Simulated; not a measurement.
Start of a relaxation of (GaAs)6/(AlAs)6 wurtzite (0001) superlattice on GaAs -3.0% (GaAs and AlAs held in this type, which need not be the stable form):

```
CELL_PARAMETERS angstrom
      3.92809     0.00000     0.00000
     -1.96405     3.40183     0.00000
      0.00000     0.00000    40.76035
ATOMIC_POSITIONS crystal
  Ga 0.33333 0.66667 0.00000
  As 0.33333 0.66667 0.06286
  Ga 0.66667 0.33333 0.08359
  As 0.66667 0.33333 0.14645
  Ga 0.33333 0.66667 0.16718
  As 0.33333 0.66667 0.23004
  Ga 0.66667 0.33333 0.25077
  As 0.66667 0.33333 0.31363
  Ga 0.33333 0.66667 0.33436
  As 0.33333 0.66667 0.39722
  Ga 0.66667 0.33333 0.41795
  As 0.66667 0.33333 0.48081
  Al 0.33333 0.66667 0.50141
  As 0.33333 0.66667 0.56389
  Al 0.66667 0.33333 0.58449
  As 0.66667 0.33333 0.64696
  Al 0.33333 0.66667 0.66757
  As 0.33333 0.66667 0.73004
  Al 0.66667 0.33333 0.75064
  As 0.66667 0.33333 0.81312
  Al 0.33333 0.66667 0.83372
  As 0.33333 0.66667 0.89619
  Al 0.66667 0.33333 0.91680
  As 0.66667 0.33333 0.97927
```

Level of theory: PBE (plane waves to 420 eV, PAW). Spin–orbit coupling is left out. Its k-point mesh 9×9×1, Fermi–Dirac width 0.01 eV.

Held fixed: cell quantities a, b, angles; free forces relaxed under 0.02 eV/Å.

What does it relax into, and how much energy is released?

The energy falls by 0.183 eV, and the end has space group P3m1, which the start had and the run cannot lower.

```
CELL_PARAMETERS angstrom
      3.92809     0.00000     0.00000
     -1.96405     3.40183     0.00000
      0.00000     0.00000    40.43749
ATOMIC_POSITIONS crystal
  Ga 0.33333 0.66667 0.00124
  As 0.33333 0.66667 0.06264
  Ga 0.66667 0.33333 0.08460
  As 0.66667 0.33333 0.14605
  Ga 0.33333 0.66667 0.16802
  As 0.33333 0.66667 0.22949
  Ga 0.66667 0.33333 0.25146
  As 0.66667 0.33333 0.31292
  Ga 0.33333 0.66667 0.33489
  As 0.33333 0.66667 0.39635
  Ga 0.66667 0.33333 0.41833
  As 0.66667 0.33333 0.47974
  Al 0.33333 0.66667 0.50149
  As 0.33333 0.66667 0.56283
  Al 0.66667 0.33333 0.58477
  As 0.66667 0.33333 0.64607
  Al 0.33333 0.66667 0.66800
  As 0.33333 0.66667 0.72931
  Al 0.66667 0.33333 0.75123
  As 0.66667 0.33333 0.81254
  Al 0.33333 0.66667 0.83447
  As 0.33333 0.66667 0.89577
  Al 0.66667 0.33333 0.91767
  As 0.66667 0.33333 0.97907
```
